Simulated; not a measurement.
Structure of amorphous Si$_{80}$ (periodic cell): The frame is taken from the quench, at a set temperature of 300 K (mean kinetic temperature of the stretch 320 K), run with the CHGNet potential and a short-range wall. The volume is set by the preparation, not predicted. It is a model cell: composition and starting density were chosen by hand, and all elements were melted together. Levels lie close to the Fermi energy in this frame, and no moments were tried. The stretch lasted under a few ps.

```xyz
80
Lattice="11.5923 0.0000 0.0000 0.0000 11.5923 0.0000 0.0000 0.0000 11.5923" Properties=species:S:1:pos:R:3 pbc="T T T"
Si     1.9226     5.5595    11.0443
Si     3.9562     3.7826    10.8084
Si     7.7892     7.7491     2.6330
Si     8.7085     9.7676     3.3660
Si     2.9481     6.6327     2.4325
Si     8.6527     6.6180     8.4019
Si     5.5919     1.9573     6.4767
Si    10.3938     7.3628     2.3557
Si     8.9639     7.2246     5.8944
Si     4.4935    10.8854     5.8200
Si     3.3049    10.2714     2.0779
Si     7.5310     0.6719     1.1725
Si     9.8826    11.3168     1.9244
Si    10.0595     9.2427     5.1199
Si     0.6924     5.7047     2.6666
Si     9.0044     1.6303     8.3953
Si     6.4265     6.0385     8.7969
Si    10.3279     3.8709     5.9633
Si     0.3927     4.2906     0.8260
Si     0.1432     6.9250    10.1461
Si     0.5497     4.9274     4.9099
Si     2.5730     8.4484     0.8524
Si     6.7119     7.9408     5.5380
Si    10.8353    11.2970     6.3131
Si     1.5583    10.6680     3.4709
Si     4.2014     0.8431     7.8926
Si     7.3661     2.9345     0.3269
Si     0.1314     0.9541     3.0256
Si    10.6074     1.6350     5.0344
Si     7.4387     9.9064     6.8272
Si     2.1627     1.6125     6.6031
Si     6.5277     4.8286     4.2374
Si     5.1201     7.0671     7.0247
Si    10.1481     5.3122     9.5531
Si     4.1410     4.6588     1.5937
Si     0.6510     9.5782     0.2568
Si     8.6747     5.8901     3.8238
Si     0.2943     8.6374     3.6231
Si     5.4312     7.7420     3.5398
Si     1.6372     8.9072     7.1176
Si     7.9403     3.7386     6.0306
Si     0.7955    10.5885     9.6451
Si     5.2609    10.1332     3.5430
Si     1.4048     2.7005     8.5615
Si     4.6586     4.8041     7.6093
Si    10.4293     8.1234     0.1516
Si     5.0966     1.4399     3.9736
Si     1.3431     7.2687     5.4005
Si     3.5528     6.8916     4.8233
Si     9.0019     9.0218     8.3868
Si     8.6150     3.6119     2.6183
Si     5.8106     0.0499    11.2965
Si     2.2679     1.9936    10.6963
Si     6.5668     3.5290     8.0607
Si     5.7676     2.4517    10.3204
Si     7.0939    11.5789     3.4467
Si     3.6317     0.3844     0.4802
Si     3.3766     2.7250     3.0581
Si     3.1373    11.3132     9.8254
Si     2.7592     4.5357     9.1198
Si     5.7148     7.2123    10.7557
Si     9.6166     1.2917     0.0665
Si     3.7026     8.6133     8.1757
Si     4.3360     4.6845     5.2757
Si    10.6385     3.3864     8.1926
Si     2.3820     3.4420     5.2785
Si    10.1445     0.0662     9.8015
Si     5.3855    10.1402     8.3083
Si     3.4249     7.3145    10.3619
Si     5.8392     6.5469     1.3885
Si     9.0266     9.5288    10.7391
Si    11.4858     8.4662     8.5185
Si     1.7739    10.9666     5.9323
Si     8.3099     1.8629     4.2442
Si     5.9642     3.4008     2.4308
Si     9.7214     3.6410     0.4010
Si     0.3284     0.4374     0.4974
Si     6.6076     9.3889    10.3431
Si     1.5100     2.4385     1.3837
Si     7.5166     0.7318     6.6451
```

Level of theory: PBE, scalar-relativistic without spin-orbit coupling (plane waves to 420 eV, PAW). Sampling: one k-point at (1/4, 1/4, 1/4); Fermi-Dirac width 0.05 eV; no spin polarisation. One k-point is coarse where levels lie close to the Fermi energy, as here: forces can move by some tenths of an eV/Å on a denser mesh.

Task: What static pressure (without the ions' kinetic part) does the frame have on this sampling and cutoff?

Result: -0.60 GPa

Task: What forces act on the atoms?

Result: 
```csv
atom,Fx,Fy,Fz
Si1,-0.36,0.89,-0.53
Si2,0.58,-0.97,2.02
Si3,0.20,-0.77,-0.55
Si4,-0.45,0.64,-0.54
Si5,-0.86,-0.39,-0.08
Si6,-0.02,0.67,-1.28
Si7,-0.16,0.06,-1.09
Si8,0.16,-0.73,0.12
Si9,-0.21,-0.61,0.14
Si10,-0.39,-0.06,-0.19
Si11,1.32,0.43,-0.18
Si12,-0.04,0.25,0.10
Si13,0.58,0.10,-0.04
Si14,0.59,0.30,0.77
Si15,-0.54,0.35,-0.17
Si16,0.13,-0.47,-0.39
Si17,0.61,0.02,0.22
Si18,-0.11,-0.45,-0.48
Si19,-0.38,0.68,-0.07
Si20,-0.02,-0.94,0.73
Si21,0.29,0.80,0.17
Si22,1.04,-0.75,-0.38
Si23,0.75,0.18,0.27
Si24,0.07,-0.58,0.27
Si25,-1.13,0.39,1.26
Si26,-0.59,-0.83,0.50
Si27,0.13,0.23,1.31
Si28,0.30,0.07,0.03
Si29,-0.45,0.27,-0.61
Si30,-0.69,0.36,-0.03
Si31,0.19,-0.66,1.26
Si32,-0.02,0.22,0.73
Si33,-0.51,0.54,0.31
Si34,-0.30,-1.08,0.57
Si35,-0.37,-0.03,-0.83
Si36,-0.40,0.72,-0.08
Si37,0.17,0.15,-0.05
Si38,0.14,0.09,1.11
Si39,-0.35,0.35,0.13
Si40,0.29,-0.06,-0.51
Si41,-0.51,-0.02,-0.86
Si42,-0.60,-0.26,0.10
Si43,-1.23,-0.38,0.18
Si44,-1.27,-0.02,-0.39
Si45,-0.83,0.22,0.12
Si46,1.02,-1.01,0.19
Si47,0.31,0.15,0.62
Si48,-0.33,0.21,-0.78
Si49,0.49,-0.23,-0.76
Si50,0.93,-0.95,0.41
Si51,-0.03,0.68,-0.13
Si52,0.46,-0.06,-0.64
Si53,0.36,-0.26,0.35
Si54,0.59,-0.15,0.92
Si55,0.32,-0.85,-1.26
Si56,0.38,-0.23,-0.43
Si57,0.06,0.00,0.27
Si58,-1.32,0.54,0.06
Si59,-0.51,0.21,-0.29
Si60,-0.29,0.43,-1.70
Si61,-0.07,0.38,-0.20
Si62,0.19,0.58,0.36
Si63,-0.39,-1.42,0.63
Si64,0.44,0.67,-0.25
Si65,0.76,-0.08,0.90
Si66,-0.17,-0.06,-1.36
Si67,-0.15,-0.94,-0.39
Si68,0.88,0.96,-0.42
Si69,-0.17,1.17,0.34
Si70,0.82,0.04,1.09
Si71,-1.51,1.82,-1.11
Si72,-0.61,1.68,-0.27
Si73,-0.18,-0.27,-0.86
Si74,0.62,-0.01,1.20
Si75,0.97,-0.42,0.02
Si76,-0.05,0.35,-0.66
Si77,-0.48,-0.81,-0.28
Si78,-0.09,0.80,0.23
Si79,0.85,-1.38,1.25
Si80,1.18,-0.47,-0.09
```
(forces in eV/Å)
